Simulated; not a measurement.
Base system: ZrN in the rock salt structure (space group Fm-3m, No. 225; relaxed with 0.1 eV smearing).

```yaml
crystal:
  lattice:
    - [0.00000, 2.29340, 2.29340]
    - [2.29340, 0.00000, 2.29340]
    - [2.29340, 2.29340, 0.00000]
  atoms:
    - { symbol: N, position: [0.00000, 0.00000, 0.00000] }
    - { symbol: Zr, position: [0.50000, 0.50000, 0.50000] }
```

Cartesian axes are those of the cell as printed.

Computed with r2SCAN (PAW, no spin-orbit coupling), earlier PAW set.

Before the change:

The volume per atom is 12.06 Å³.

Perturbation: tensile biaxial strain of 3.75 % in the plane normal to [110], as in epitaxy on a mismatched substrate; the out-of-plane cell vector and the atoms relax.

### Question
Predict the new volume per atom and energy relative to the base.

### Answer
The volume per atom increases by 0.62 Å³ (12.06 Å³ → 12.68 Å³); the energy grows by 50 meV/atom.

A biaxial case was relaxed in a doubled cell and then solved in the primitive one. Whether these cells are dynamically stable was not tested. The final runs are not spin-polarised. An odd electron count without spin: ZrN.
